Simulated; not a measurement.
## Relaxation of cell and atoms of hypothetical non-molecular chlorine (P6_3/mmc, 4 atoms in the cell) at several settings

```
CELL_PARAMETERS angstrom
      3.12701     0.00000     0.00000
     -1.56351     2.70807     0.00000
      0.00000     0.00000    10.06119
ATOMIC_POSITIONS crystal
  Cl 0.00000 0.00000 0.00000
  Cl 0.00000 0.00000 0.50000
  Cl 0.33333 0.66667 0.25000
  Cl 0.66667 0.33333 0.75000
```

Base: PBE. Its settings: basis.ecutwfc = 420 eV; kpoints.mp_grid.grid = 6 6 2; hamiltonian.xc = pbe; hamiltonian.pseudopotentials = {kind: paw} (the program's default PAW files); scf.occupations.method = cold; scf.occupations.width = 0.1 eV. Starting volume 21.30 Å³ per atom.

Each line gives the change from the base single point and the result:

- hamiltonian.xc: pbe → lda; relax: default → cell and atoms [DFT, LDA (PW92), plane waves, default PAW files made with PBE]: pressure -0.01 GPa; final cell a = 3.493 Å, b = 3.493 Å, c = 7.510 Å, α = 90.00°, β = 90.00°, γ = 120.00°; final volume per atom 19.84 Å³; relaxation steps 13.
- relax: default → cell and atoms; relax.cell.p_target: default → 2 GPa: pressure 2.01 GPa; final cell a = b = 3.626 Å, c = 7.608 Å, α = β = 90.00°, γ = 120.00°; final volume per atom 21.65 Å³; relaxation steps 12; free energy against the base single point -208.3 meV/atom.

The starting cell was generated: these elements placed on a structure prototype, without a prior relaxation; it is a hypothetical metallic packing (double hcp) of single Cl atoms, not the molecular crystal that chlorine forms. Symmetry fixes all atomic positions, so the relaxation changes only the cell and can't form Cl₂ molecules. The program's pressure includes its estimate of the finite-basis (Pulay) stress. Without a gap this mesh is coarse (it stands for a supercell whose shortest vector is 19 Å).

Left out of this page: 1 run of the series outside the window shown, repeating another row's setting, or not comparable.

Keys are those of the program.
